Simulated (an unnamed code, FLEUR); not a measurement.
An unnamed-code input for a self-consistent single point of V3Si (Pm-3n, 8 atoms in the cell) (DFT, PBE, plane waves, PAW files):

Unnamed-code input:
```yaml
# V3Si
crystal:
  lattice:
    - [4.61340500, 0.00000000, 0.00000000]
    - [0.00000000, 4.61340500, 0.00000000]
    - [0.00000000, 0.00000000, 4.61340500]
  atoms:
    - { symbol: V, position_ang: [1.15335125, 0.00000000, 2.30670250], spin: 2.0 }
    - { symbol: V, position_ang: [3.46005375, 0.00000000, 2.30670250], spin: 2.0 }
    - { symbol: V, position_ang: [2.30670250, 3.46005375, 0.00000000], spin: 2.0 }
    - { symbol: V, position_ang: [2.30670250, 1.15335125, 0.00000000], spin: 2.0 }
    - { symbol: V, position_ang: [0.00000000, 2.30670250, 3.46005375], spin: 2.0 }
    - { symbol: V, position_ang: [0.00000000, 2.30670250, 1.15335125], spin: 2.0 }
    - { symbol: Si, position_ang: [0.00000000, 0.00000000, 0.00000000] }
    - { symbol: Si, position_ang: [2.30670250, 2.30670250, 2.30670250] }
basis:
  ecutwfc: 420.0
kpoints:
  mp_grid: { grid: [5, 5, 5] }
hamiltonian:
  xc: pbe
  pseudopotentials: { paw: { folder: ./paw }, kind: paw }
magnetization:
  spin_polarized: true
scf:
  occupations: { method: fermi_dirac, width: 0.1 }
output:
  forces: true
  eigenvalues: true
  stress: true
```

Q: Write the same calculation as an input for FLEUR.

A: One input that does it (others would too):

Input of the input generator:

```
scf V3Si
&input film=f /
8.7180719520 0.0000000000 0.0000000000
0.0000000000 8.7180719520 0.0000000000
0.0000000000 0.0000000000 8.7180719520
1.0
1.0 1.0 1.0

8
23 0.2500000000 0.0000000000 0.5000000000 : 2.00
23 0.7500000000 0.0000000000 0.5000000000 : 2.00
23 0.5000000000 0.7500000000 0.0000000000 : 2.00
23 0.5000000000 0.2500000000 0.0000000000 : 2.00
23 0.0000000000 0.5000000000 0.7500000000 : 2.00
23 0.0000000000 0.5000000000 0.2500000000 : 2.00
14 0.0000000000 0.0000000000 0.0000000000 : 0.00
14 0.5000000000 0.5000000000 0.5000000000 : 0.00

&comp jspins=2 /
&kpt div1=5 div2=5 div3=5 /
&end /
```

```xml
<?xml version="1.0" encoding="UTF-8" standalone="no"?>
<fleurInput fleurInputVersion="0.39">
   <comment>
      scf V3Si                                                                                            
   </comment>
   <calculationSetup>
      <cutoffs Kmax="4.0" Gmax="16.0" GmaxXC="16.0" numbands="0"/>
      <scfLoop itmax="80" minDistance="0.00001" maxIterBroyd="15" imix="Anderson" alpha="0.05" precondParam="0.0" spinf="2.0"/>
      <coreElectrons ctail="T" frcor="F" kcrel="0" coretail_lmax="0"/>
      <xcFunctional name="pbe" relativisticCorrections="F"/>
      <magnetism jspins="2"/>
      <soc l_soc="F" theta="0.0" phi="0.0" spav="F"/>
      <expertModes spex="0" secvar="F"/>
      <geometryOptimization l_f="T" forcealpha="1.0" forcemix="BFGS" epsdisp="0.00001" epsforce="0.00001"/>
      <ldaU l_linMix="F" mixParam="0.05" spinf="1.0"/>
   </calculationSetup>
   <cell>
      <bzIntegration valenceElectrons="86.0" mode="hist" fermiSmearingEnergy="0.00367493">
         <kPointListSelection listName="default-1"/>
         <!-- k-points included here -->
         <xi:include xmlns:xi="http://www.w3.org/2001/XInclude" href="kpts.xml"> </xi:include>
      </bzIntegration>
      <!-- symmetry operations included here -->
      <xi:include xmlns:xi="http://www.w3.org/2001/XInclude" href="sym.xml"> </xi:include>
      <bulkLattice scale="1.0">
         <bravaisMatrix>
            <row-1>    8.7180719520000007     0.0000000000000000     0.0000000000000000</row-1>
            <row-2>    0.0000000000000000     8.7180719520000007     0.0000000000000000</row-2>
            <row-3>    0.0000000000000000     0.0000000000000000     8.7180719520000007</row-3>
         </bravaisMatrix>
      </bulkLattice>
   </cell>
   <atomSpecies>
      <species name="Vanadium (2.000" element="V" atomicNumber="23">
         <mtSphere radius="2.00" gridPoints="705" logIncrement="0.017"/>
         <atomicCutoffs lmax="8" lnonsphr="6"/>
         <electronConfig flipSpins="F">
            <coreConfig>(1s1/2) (2s1/2) (2p1/2) (2p3/2)</coreConfig>
            <valenceConfig>(3s1/2) (3p1/2) (3p3/2) (4s1/2) (3d3/2) (3d5/2)</valenceConfig>
            <stateOccupation state="(3d3/2)" spinUp="0.7" spinDown="0.5"/>
            <stateOccupation state="(3d5/2)" spinUp="1.8" spinDown="0.0"/>
         </electronConfig>
         <energyParameters s="4" p="4" d="3" f="4"/>
         <lo type="SCLO" l="0" n="3" eDeriv="0"/>
         <lo type="SCLO" l="1" n="3" eDeriv="0"/>
      </species>
      <species name="Silicon (Si)" element="Si" atomicNumber="14">
         <mtSphere radius="2.47" gridPoints="869" logIncrement="0.013"/>
         <atomicCutoffs lmax="10" lnonsphr="8"/>
         <electronConfig flipSpins="F">
            <coreConfig>(1s1/2) (2s1/2) (2p1/2) (2p3/2)</coreConfig>
            <valenceConfig>(3s1/2) (3p1/2) (3p3/2)</valenceConfig>
            <stateOccupation state="(3p1/2)" spinUp="0.3333333333" spinDown="0.3333333333"/>
            <stateOccupation state="(3p3/2)" spinUp="0.6666666667" spinDown="0.6666666667"/>
         </electronConfig>
         <energyParameters s="3" p="3" d="3" f="4"/>
      </species>
   </atomSpecies>
   <atomGroups>
      <atomGroup species="Vanadium (2.000">
         <relPos label="                   1">1.000/4.000 .0000000000 1.000/2.000</relPos>
         <relPos label="                   2">-1.000/4.000 .0000000000 1.000/2.000</relPos>
         <relPos label="                   3">1.000/2.000 -1.000/4.000 .0000000000</relPos>
         <relPos label="                   4">1.000/2.000 1.000/4.000 .0000000000</relPos>
         <relPos label="                   5">.0000000000 1.000/2.000 -1.000/4.000</relPos>
         <relPos label="                   6">.0000000000 1.000/2.000 1.000/4.000</relPos>
         <force calculate="T" relaxXYZ="TTT"/>
      </atomGroup>
      <atomGroup species="Silicon (Si)">
         <relPos label="                   7">.0000000000 .0000000000 .0000000000</relPos>
         <relPos label="                   8">1.000/2.000 1.000/2.000 1.000/2.000</relPos>
         <force calculate="T" relaxXYZ="TTT"/>
      </atomGroup>
   </atomGroups>
   <output dos="F" band="F" slice="F">
      <checks vchk="F" cdinf="F"/>
      <bandDOS minEnergy="-.5*Htr" maxEnergy="0.5*Htr" sigma="0.015" storeEVData="T"/>
      <vacuumDOS vacdos="F" integ="F" star="F" nstars="0" locx1="0.0" locy1="0.0" locx2="0.0" locy2="0.0" nstm="0" tworkf="0.0"/>
      <unfoldingBand unfoldBand="F" supercellX="1" supercellY="1" supercellZ="1"/>
      <plotting iplot="0" polar="F">
         <plot TwoD="T" vec1="  1.0  0.0  0.0" vec2="  0.0  1.0  0.0" vec3="  0.0  0.0  1.0" zero="  0.0  0.0  0.0" file="plot"/>
      </plotting>
      <chargeDensitySlicing numkpt="0" minEigenval="0.0" maxEigenval="0.0" nnne="0" pallst="F"/>
      <specialOutput eonly="F"/>
      <magneticCircularDichroism mcd="F" energyLo="-10.0" energyUp="0.0"/>
   </output>
  <!-- We include the file relax.xml here to enable relaxations (see documentation) -->
  <xi:include xmlns:xi="http://www.w3.org/2001/XInclude" href="relax.xml"> <xi:fallback/> </xi:include>
</fleurInput>
```

Basis settings and potentials, where a program has them, do not carry over. This input uses DFT, PBE, all-electron FLAPW (FLEUR), scalar-relativistic valence. Both were run: size of the net moment 0.00 μB/atom in the unnamed code and 0.00 in FLEUR.

On FLEUR: the starting cell comes from a database of computed structures (which also holds hypothetical and non-ambient phases and stackings), without a prior relaxation at this level. Its lattice was rescaled by a random factor within 2.5 % of one. The starting moments vanished: the run ended non-magnetic, which need not be the lowest state. Values depend on the basis (sphere radii, cutoffs, local orbitals), which need not be converged.

On the unnamed code: the starting cell comes from a database of computed structures (which also holds hypothetical and non-ambient phases and stackings), without a prior relaxation at this level. Its lattice was rescaled by a random factor within 2.5 % of one. The starting moments vanished: the run ended non-magnetic, which need not be the lowest state. The program warned that a starting moment was not kept. With a pressure of about 13 GPa the cell is away from its equilibrium volume at this level.
